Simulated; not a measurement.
## CdSe (Fm-3m, No. 225, 2 atoms in the cell; start mp-1055; rock salt, the high-pressure phase, here relaxed at zero pressure): lattice parameter a by level of theory

No measured value is used here.

```json
[
 {"level (code)": "LDA", "value (Å)": "…"},
 {"level (code)": "PBE", "value (Å)": "…"},
 {"level (code)": "PBEsol", "value (Å)": "5.628"},
 {"level (code)": "PBE-D3(BJ)", "value (Å)": "5.654"},
 {"level (code)": "PBE-D4", "value (Å)": "5.658"},
 {"level (code)": "r²SCAN", "value (Å)": "5.686"},
 {"level (code)": "r²SCAN-D4", "value (Å)": "5.661"},
 {"level (code)": "r²SCAN+rVV10", "value (Å)": "5.655"}
]
```

Problem. Fill in the missing entries.

Solution. 
- LDA, value (Å): 5.564
- PBE, value (Å): 5.737

LDA, PBE, PBEsol, PBE-D3(BJ), PBE-D4, r²SCAN, r²SCAN-D4, r²SCAN+rVV10: the relaxation could not lower the start's symmetry, so the cell can be a saddle point above a distorted one. Cutoffs and k meshes differ between the levels. The program's density-functional and Hartree–Fock values are scalar-relativistic unless marked +SOC, with PAW data made under PBE.

A start named mp-… is a Materials Project structure.
